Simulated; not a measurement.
The parent structure is Sc in the hcp (Mg type) structure (space group P6_3/mmc, No. 194; a = 3.318 Å, c = 5.186 Å; relaxed with 0.1 eV smearing). Axes: x lies along a and z along c of the hexagonal cell.

Level of theory: DFT with PBE, PAW potentials and a 420 eV plane-wave cutoff, no spin-orbit coupling.

For the base:

The pressure is 0.0 GPa. The shortest interatomic distance is 3.224 Å.

It is then changed as follows: uniaxial strain ε_xx = +2.50 %, all other strain components held at zero; the atoms relax in the strained cell.

Problem. How does this affect the pressure?

Solution. The pressure (mean of the normal stresses, compression positive) goes from zero to -1.3 GPa.

Problem. What does the calculation give for the shortest interatomic distance after the change?

Solution. The shortest interatomic distance grows by 0.012 Å to 3.236 Å.

Problem. How does this affect the largest internal atomic displacement?

Solution. The largest internal atomic displacement amounts to 0.016 Å.

Problem. Predict the new energy relative to the base.

Solution. The energy goes up by 4.5 meV/atom.

No phonon test of stability was made. The final runs are not spin-polarised.
